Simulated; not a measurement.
Here is the system:

End structure of the (10-11) surface of beta Si3N4 in its 1x1 cell (cut with top plane N, bottom plane N), relaxed from an ideal cut (the real face may reconstruct), outermost plane spacing 0.26 Å in the ideal cut (one of several cuts of this face), with 2 N a cell over the bulk's ratio, from a spin-polarised start:

```
CELL_PARAMETERS angstrom
      7.66371     0.00000     0.00000
     -3.83185     7.25357     0.00000
      0.00000     0.00000    27.00000
ATOMIC_POSITIONS crystal
  N  0.04404 0.40823 0.29920
  N  0.10379 0.86617 0.30688
  Si 0.88201 0.77316 0.32854
  N  0.43603 0.22073 0.32335
  N  0.77163 0.54459 0.33800
  N  0.41273 0.55537 0.34187
  Si 0.68697 0.03467 0.35800
  Si 0.28504 0.00644 0.34502
  Si 0.94449 0.46531 0.35138
  Si 0.51853 0.42231 0.35488
  N  0.82149 0.92159 0.36190
  N  0.44487 0.90653 0.35485
  N  0.80547 0.25068 0.38128
  Si 0.36293 0.68143 0.38190
  N  0.11434 0.60536 0.39605
  N  0.19923 0.03205 0.40597
  Si 0.95339 0.94947 0.41918
  N  0.51543 0.39060 0.42134
  N  0.85953 0.72547 0.44097
  N  0.48527 0.71884 0.44066
  Si 0.79088 0.22015 0.44634
  Si 0.37980 0.17491 0.44731
  Si 0.02458 0.63743 0.45252
  Si 0.60849 0.59141 0.45526
  N  0.91556 0.09401 0.46006
  N  0.54193 0.08255 0.45818
  N  0.89511 0.42134 0.48031
  Si 0.45319 0.86172 0.48298
  N  0.20295 0.77714 0.49521
  N  0.28541 0.19959 0.50479
  Si 0.03518 0.11501 0.51702
  N  0.59325 0.55539 0.51969
  N  0.94643 0.89418 0.54182
  N  0.57280 0.88272 0.53994
  Si 0.87987 0.38532 0.54474
  Si 0.46378 0.33930 0.54748
  Si 0.10857 0.80182 0.55269
  Si 0.69748 0.75658 0.55366
  N  0.00309 0.25789 0.55934
  N  0.62883 0.25126 0.55903
  N  0.97293 0.58613 0.57866
  Si 0.53497 0.02726 0.58082
  N  0.28913 0.94468 0.59403
  N  0.37402 0.37137 0.60395
  Si 0.12544 0.29530 0.61810
  N  0.68289 0.72605 0.61872
  N  0.04350 0.07020 0.64515
  N  0.66687 0.05513 0.63810
  Si 0.96984 0.55442 0.64512
  Si 0.54388 0.51141 0.64862
  Si 0.20333 0.97029 0.65498
  Si 0.80140 0.94206 0.64200
  N  0.07564 0.42136 0.65813
  N  0.71673 0.43213 0.66200
  N  0.05233 0.75600 0.67665
  Si 0.60636 0.20357 0.67146
  N  0.38457 0.11055 0.69312
  N  0.44432 0.56850 0.70080
```

Model: 58-atom slab, N34Si24, 11.0 Å thick at the start, 4x4x1 mesh, Fermi-Dirac 0.025 eV, dipole correction, all atoms relaxed; start symmetry kept, larger cells not searched; spin-polarised from one start with parallel moments (other orders not tried), ending with about 6.0 μB a cell, a value that depends on the mesh; orders that need a larger cell were not tried, no spin-orbit, no U. Its gap by band count is narrow, 0.09 eV on this mesh, and the smearing reaches across it.

### Question
Give the ionisation potential (bulk valence edge below the top vacuum level) at the level PBE.

### Answer
6.95 eV
